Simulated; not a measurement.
**What uniaxial strain ε_yy = −1.05 % does to Bi**

Base system: Bi (space group R-3m, No. 166; a = 4.533 Å, c = 11.653 Å (hexagonal axes); relaxed with 0.1 eV smearing). Axes: x lies along a and z along c of the hexagonal cell.

Perturbation: the cell is compressed by 1.05 % along y with no lateral relaxation; the atoms relax in the strained cell.

Method: plane-wave PAW DFT at the PBE-D3(BJ) level (unnamed code 420 eV), no spin-orbit coupling, earlier PAW set. Settings: 16×16×16 k-points, 0.1 eV Fermi–Dirac smearing.

```tsv
quantity	base	changed	shift
volume per atom	34.56 Å³	34.20 Å³	-0.36 Å³
space group	R-3m (No. 166)	C2/m (No. 12)	–
shortest interatomic distance	3.093 Å	3.087 Å	-0.006 Å
energy relative to the base (free energy F)	0 meV/atom	+0.9 meV/atom	+0.9 meV/atom
pressure (mean of the normal stresses, compression positive)	0.0 GPa	0.5 GPa	+0.5 GPa
band gap	zero	zero	–
stress (xx, yy, zz, yz, xz, xy; compression positive)	–	(0.3, 0.8, 0.3, 0.1, 0.0, 0.0) GPa	–
```

Final structure:

```
CELL_PARAMETERS angstrom
      2.26657     1.29486     3.88439
     -2.26657     1.29486     3.88439
      0.00000    -2.58973     3.88439
ATOMIC_POSITIONS crystal
  Bi 0.23876 0.23876 0.23602
  Bi 0.76124 0.76124 0.76398
```

Cost of the whole job for the changed cell (relaxation, final SCF and bands): about 100 core-seconds (a rough figure).

Spin-orbit coupling, missing from the scalar runs, can matter with Bi. Whether these cells are dynamically stable was not tested.
